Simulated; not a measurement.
# Se, pressure series

The reference is Se (space group P3_121, No. 152; a = 4.535 Å, c = 5.041 Å; made of chains).

Cell and atoms are relaxed at each pressure.

Levels (PAW): PBE (420 eV, no spin-orbit coupling); r2SCAN (500 eV, no spin-orbit coupling).

The base cell above is that of PBE; each level relaxes its own structures.

```json
[
 {"case": "pressure 0.3 GPa", "lattice parameter a, PBE": "4.404 Å", "lattice parameter a, r2SCAN": "…"},
 {"case": "pressure 0.7 GPa", "lattice parameter a, PBE": "4.301 Å", "lattice parameter a, r2SCAN": "4.357 Å"},
 {"case": "pressure 1.5 GPa", "lattice parameter a, PBE": "4.173 Å", "lattice parameter a, r2SCAN": "4.246 Å"},
 {"case": "pressure 3 GPa", "lattice parameter a, PBE": "4.030 Å", "lattice parameter a, r2SCAN": "4.099 Å"},
 {"case": "pressure 5 GPa", "lattice parameter a, PBE": "3.914 Å", "lattice parameter a, r2SCAN": "…"},
 {"case": "pressure 7.5 GPa", "lattice parameter a, PBE": "3.816 Å", "lattice parameter a, r2SCAN": "3.861 Å"},
 {"case": "pressure 10 GPa", "lattice parameter a, PBE": "3.746 Å", "lattice parameter a, r2SCAN": "…"}
]
```

Task: Some entries are withheld; estimate them.

Result: 
- pressure 0.3 GPa, lattice parameter a, r2SCAN: 4.433 Å
- pressure 5 GPa, lattice parameter a, r2SCAN: 3.971 Å
- pressure 10 GPa, lattice parameter a, r2SCAN: 3.780 Å

PBE lies below r2SCAN in every row, by 0.030 Å to 0.073 Å. They put the cases in the same order.

From pressure 5 GPa on, the axis ratio c/a lies over 15 % above the base's, so the cell there is far from its starting form. Load acts through the strain it causes; cell and atoms are relaxed under it. No phonon test of stability was made. No other phases were tried under pressure. No dispersion term is included, though the crystal is made of layers, chains or molecules, so its spacings can come out too wide.
